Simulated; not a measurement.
# A computed series for Mg3Sb2: pressure series

Base system: Mg3Sb2 (space group P-3m1, No. 164; a = 4.596 Å, c = 7.272 Å).

Cell and atoms are relaxed at each pressure.

Level of theory: DFT with PBE, PAW potentials and a 420 eV plane-wave cutoff, spin-orbit coupling left out.

| case | band gap | c/a ratio | volume per atom |
|---|---|---|---|
| base | 0.15 eV | 1.582 | 26.60 Å³ |
| pressure −2 GPa | 0.12 eV | 1.588 | 28.08 Å³ |
| pressure −1 GPa | 0.14 eV | 1.585 | 27.29 Å³ |
| pressure 1.8 GPa | 0.17 eV | 1.579 | 25.57 Å³ |
| pressure 4.2 GPa | 0.15 eV | 1.575 | 24.46 Å³ |
| pressure 9 GPa | zero | 1.571 | 22.78 Å³ |
| pressure 18 GPa | zero | 1.567 | 20.66 Å³ |
| pressure 30 GPa | zero | 1.567 | 18.81 Å³ |
| pressure 45 GPa | zero | 1.569 | 17.23 Å³ |
| pressure 60 GPa | zero | 1.572 | 16.09 Å³ |

With Sb present, leaving out spin-orbit coupling can change the band edges. Load acts through the strain it causes; cell and atoms are relaxed under it. Whether these cells are dynamically stable was not tested. No other phases were tried under pressure. All final runs are without spin polarisation. The zero or small gap of Mg3Sb2 can change with the level of theory.
